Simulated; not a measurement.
# PbTiO3: response to strain

The reference is PbTiO3 (space group P4mm, No. 99; a = 3.8604 Å, c = 4.2601 Å). Axes: x, y, z lie along a, b, c of the conventional cell.

Strains are applied to the cell and any free atomic positions relax; under biaxial strain the out-of-plane vector relaxes too; under stress the whole cell relaxes.

Computed with DFT with PBEsol, PAW potentials and a 420 eV plane-wave cutoff, without spin-orbit coupling.

Notes on the quantities. pressure: mean of the normal stresses, compression positive.

| case | pressure | smallest direct gap | volume per atom | band gap |
|---|---|---|---|---|
| base | 0.0 kbar | 2.36 eV | 12.70 Å³ | 1.70 eV |
| biaxial strain −3.46 %, plane normal [001], relaxed out of plane | 27.7 kbar | 2.66 eV | 13.16 Å³ | 1.77 eV |
| biaxial strain −0.18 %, plane normal [001], relaxed out of plane | 1.1 kbar | 2.42 eV | 12.73 Å³ | 1.70 eV |
| biaxial strain +4.00 %, plane normal [001], relaxed out of plane | -50.4 kbar | 1.70 eV | 12.74 Å³ | 1.68 eV |
| isotropic strain +0.15 % | -5.1 kbar | 2.37 eV | 12.75 Å³ | 1.70 eV |
| uniaxial strain ε_yy = +3.84 % | -44.8 kbar | 2.29 eV | 13.19 Å³ | 1.72 eV |
| uniaxial strain ε_zz = +0.55 % | -3.4 kbar | 2.41 eV | 12.77 Å³ | 1.71 eV |
| uniaxial stress, 5 GPa compression along x | – | 2.50 eV | 13.15 Å³ | 1.78 eV |

Spin-orbit coupling, missing from the scalar runs, can matter with Pb. Stability under load was not tested beyond the relaxation. The final runs are not spin-polarised.
